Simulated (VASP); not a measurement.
KI: stress against strain

KI (rock salt, Fm-3m, 43.248 Å³/atom and stress up to 0.03 GPa in the relaxed cell, cube axes along x, y and z) under a strain ε along a cube axis (axis z), the other axes held. PBEsol in VASP (plane waves, PAW), 480 eV, 8×8×8 Γ-centred mesh, Gaussian smearing 0.05 eV; ions are relaxed, or left where forces stay under 0.02 eV/Å, within the symmetry of each cell. Stress is positive for a compressed cell.

Here s stands for strain and y for stress zz.

| strain (%) | stress zz (GPa) |
|---|---|
| -1.50 | 0.46 |
| -1.00 | 0.28 |
| -0.50 | 0.12 |
| 0.00 | -0.03 |
| 0.50 | -0.17 |
| 1.00 | -0.30 |
| 1.50 | -0.42 |
| 3.00 | ? |

### Question
Fit y against s with a straight line, and predict the withheld value at s = 3.00.

### Answer
Means: s 0, y -0.009. About the means, the sum of products is -2.0450 and the sum of squares of s is 7.0000; the slope is their ratio. Least squares gives y = -0.009 - 0.2921·s. Residuals (row less fit): 0.031, -0.003, -0.017, -0.021, -0.015, 0.001, 0.027; standard error 0.023 (degrees of freedom: 5). The slope gives the elastic constant C11 = 29.2 ± 0.9 GPa (± standard error of the fit, which holds the terms cut off). At the withheld row, y = -0.009 - 0.2921 × 3.0 = -0.885 GPa. The calculation gives -0.73 GPa, 0.155 GPa above the prediction (13.0 % of the range of y in the table). The row lies outside the fitted rows, so this is an extrapolation. From the scatter of the fitted rows alone, a prediction at this place has a standard error of 0.036 GPa, so the miss is 4.3 times that.

A polynomial of degree 2 through the 12 other runs of the series gives -0.72 there, so most of the miss is curvature that the fit leaves out. Spin-orbit coupling is left out, which can shift these values for the heavy elements here. Rows are the converged runs of the series near zero and its far end, less any whose ions stayed unrelaxed beside relaxed ones; series whose fitted rows scatter by over a few per cent of the range, as at a crossing or softening among them, aren't shown in this form. Most that stay on the fit to the last digits aren't either.
